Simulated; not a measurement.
BP (zinc blende), {100} plane, cut in the gap of 1.14 Å between B and P layers, slip along 1/2<110> (one of the two unlike <110> directions of this polar plane). One fault in a tilted cell, atoms relaxed along the normal alone, height held. The relaxation kept the symmetry of its start, so a lower minimum of less symmetry isn't excluded. Γ-centred 8×8×2 mesh, Fermi-Dirac smearing of 0.05 eV. On the geometry relaxed with PBE (plane waves, PAW), PBE's highest fault energy of the shifts 1/6, 1/3, 1/2 and 2/3 is 6.01 J/m². No spin-orbit coupling.

Question: What does r2SCAN give on the same geometry, and which way does PBE differ? What does the single point cost against one with a GGA (PBEsol)?

Answer: 6.53 J/m²: PBE lies below it by 8 %. The others differ from it by -10 % (LDA), -10 % (PBEsol). A single point costs roughly 2 times PBEsol's, part of it from the higher plane-wave cutoff (500 eV against 420 eV). r2SCAN is a yardstick, not the exact value, and runs at PBE's lattice, where the bulk stands at -6.3 GPa in LDA, -3.1 GPa in PBEsol, -1.3 GPa in r2SCAN.
